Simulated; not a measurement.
Structure of amorphous silicon oxynitride (Si₂₄O₃₆N₈) (periodic cell): The frame is taken from the quench, at a set temperature of 300 K (mean kinetic temperature of the stretch 316 K), run with the CHGNet potential and a short-range wall. O and N atoms were pushed apart under 1.9 Å during the dynamics, to hinder bonds among them. The volume is set by the preparation, not predicted. It is a model cell: composition and starting density were chosen by hand, and all elements were melted together. The stretch lasted under a few ps.

```
CELL_PARAMETERS angstrom
      9.60930     0.00000     0.00000
      0.00000     9.60930     0.00000
      0.00000     0.00000     9.60930
ATOMIC_POSITIONS crystal
  Si 0.96753 0.95513 0.63175
  Si 0.11214 0.67213 0.29983
  Si 0.97645 0.61091 0.02510
  Si 0.73455 0.80042 0.60707
  Si 0.26293 0.18593 0.19070
  Si 0.03673 0.17084 0.39508
  Si 0.64279 0.84256 0.36092
  Si 0.55320 0.09575 0.19664
  Si 0.90018 0.04336 0.92043
  Si 0.34973 0.79023 0.47183
  Si 0.69927 0.26580 0.97672
  Si 0.42652 0.05560 0.97728
  Si 0.43153 0.47845 0.52430
  Si 0.16581 0.09324 0.78500
  Si 0.95690 0.62321 0.72460
  Si 0.62582 0.38171 0.26923
  Si 0.80289 0.61421 0.36020
  Si 0.48500 0.64908 0.95696
  Si 0.65758 0.45696 0.74467
  Si 0.75572 0.78346 0.07496
  Si 0.44163 0.76943 0.70302
  Si 0.98328 0.27282 0.11223
  Si 0.35900 0.49099 0.23357
  Si 0.13969 0.36244 0.62414
  O  0.55424 0.52742 0.85790
  O  0.06451 0.71496 0.14158
  O  0.19955 0.14301 0.33875
  O  0.60718 0.78837 0.72519
  O  0.29723 0.38199 0.56012
  O  0.81836 0.64484 0.99880
  O  0.69447 0.93439 0.50281
  O  0.12791 0.98228 0.66887
  O  0.33114 0.09445 0.83577
  O  0.77411 0.44605 0.33865
  O  0.21574 0.53219 0.29748
  O  0.12824 0.25417 0.75299
  O  0.56620 0.41425 0.60780
  O  0.81003 0.53259 0.73415
  O  0.13423 0.19901 0.08961
  O  0.87169 0.04865 0.74324
  O  0.64554 0.96769 0.24168
  O  0.83667 0.92094 0.01212
  O  0.34866 0.32675 0.17266
  O  0.47199 0.81084 0.35839
  O  0.99368 0.44199 0.06486
  O  0.19608 0.79779 0.38067
  O  0.07228 0.02844 0.91621
  O  0.97106 0.62481 0.38449
  O  0.05005 0.29930 0.49322
  O  0.93945 0.22270 0.26418
  O  0.96292 0.02841 0.47798
  O  0.68313 0.29908 0.81068
  O  0.07200 0.51145 0.66275
  O  0.03855 0.64767 0.87190
  O  0.67052 0.38641 0.10012
  O  0.58962 0.77483 0.01412
  O  0.37301 0.89581 0.60699
  O  0.37056 0.71956 0.85517
  O  0.59867 0.21891 0.29956
  O  0.40005 0.57073 0.08468
  N  0.86490 0.20825 0.99861
  N  0.38414 0.63985 0.57257
  N  0.48756 0.47400 0.34733
  N  0.75479 0.74050 0.24391
  N  0.37892 0.04906 0.14826
  N  0.90931 0.78494 0.65313
  N  0.57756 0.14305 0.01908
  N  0.69875 0.67861 0.48381
```

These are PBE, scalar-relativistic without spin-orbit coupling (plane waves to 420 eV, PAW) values and carry that method's errors. Sampling: the zone centre alone; Fermi-Dirac width 0.02 eV; no spin polarisation.

Question: What static pressure (without the ions' kinetic part) does the frame have on this sampling and cutoff?

Answer: 1.37 GPa

Question: Give the forces on the atoms.

Answer: 
| atom | Fx | Fy | Fz |
|---|---|---|---|
| Si1 | -0.95 | 0.57 | -0.45 |
| Si2 | -0.88 | -0.33 | 0.73 |
| Si3 | 3.20 | -1.33 | 0.62 |
| Si4 | -1.47 | -1.61 | -2.23 |
| Si5 | 0.50 | -1.33 | 0.33 |
| Si6 | -0.62 | -2.79 | 0.00 |
| Si7 | 1.31 | -2.42 | 0.64 |
| Si8 | 0.24 | -0.25 | -0.62 |
| Si9 | 1.57 | 1.71 | -1.48 |
| Si10 | -0.78 | -1.13 | -1.26 |
| Si11 | 0.05 | 0.96 | -0.10 |
| Si12 | -0.15 | 2.54 | -1.06 |
| Si13 | 1.49 | 0.03 | -0.15 |
| Si14 | -0.59 | -0.40 | 2.57 |
| Si15 | 0.15 | -0.93 | -0.05 |
| Si16 | 2.11 | 1.68 | 0.77 |
| Si17 | -0.43 | 0.03 | 0.70 |
| Si18 | 0.58 | -1.13 | 1.66 |
| Si19 | 0.15 | -1.26 | -0.03 |
| Si20 | -1.92 | -0.25 | -0.14 |
| Si21 | -1.39 | -2.32 | -0.98 |
| Si22 | 0.08 | 1.75 | -1.92 |
| Si23 | 1.44 | -1.27 | -3.80 |
| Si24 | -0.02 | 1.22 | -1.68 |
| O25 | -0.09 | 0.98 | 0.64 |
| O26 | -0.62 | -1.22 | -1.00 |
| O27 | -0.99 | -0.34 | 1.30 |
| O28 | 0.68 | 0.61 | 0.51 |
| O29 | -0.54 | -0.86 | 0.45 |
| O30 | -1.23 | 0.43 | 0.40 |
| O31 | 0.17 | 0.34 | 0.58 |
| O32 | 1.61 | -0.43 | -0.55 |
| O33 | 1.79 | -1.14 | 2.05 |
| O34 | -1.40 | -0.38 | -0.79 |
| O35 | -2.05 | 1.49 | 0.65 |
| O36 | 0.48 | -0.10 | 0.11 |
| O37 | 0.24 | 0.62 | 0.14 |
| O38 | -0.15 | 0.24 | -0.28 |
| O39 | -0.80 | 0.78 | -1.23 |
| O40 | -0.46 | -0.52 | 1.41 |
| O41 | -0.07 | 0.45 | -0.59 |
| O42 | -0.84 | -0.91 | 0.27 |
| O43 | 0.19 | 0.79 | 0.25 |
| O44 | -0.30 | 0.48 | -0.35 |
| O45 | 0.15 | 0.20 | 0.82 |
| O46 | 1.16 | -0.46 | 0.85 |
| O47 | -0.04 | 0.08 | -0.25 |
| O48 | 1.49 | 0.05 | -0.25 |
| O49 | -0.06 | 1.38 | 2.00 |
| O50 | -0.06 | -0.47 | 1.55 |
| O51 | 0.70 | 1.62 | -1.63 |
| O52 | 0.00 | 0.76 | 0.79 |
| O53 | -0.21 | 0.32 | -0.59 |
| O54 | 0.24 | 0.26 | 0.38 |
| O55 | -0.65 | -0.17 | -0.20 |
| O56 | -0.22 | 0.01 | -0.13 |
| O57 | 0.07 | -0.12 | 0.36 |
| O58 | 0.08 | 1.94 | -1.24 |
| O59 | -0.48 | -0.34 | 0.57 |
| O60 | 0.22 | 0.62 | 0.33 |
| N61 | -0.03 | -2.12 | -0.99 |
| N62 | 0.13 | 2.96 | 0.73 |
| N63 | 0.47 | -0.12 | 0.52 |
| N64 | -0.57 | 0.91 | 0.00 |
| N65 | -0.94 | 0.15 | 0.05 |
| N66 | 0.18 | 0.48 | 0.40 |
| N67 | -0.62 | -1.61 | -0.87 |
| N68 | -0.29 | 0.60 | 0.77 |
(forces in eV/Å)
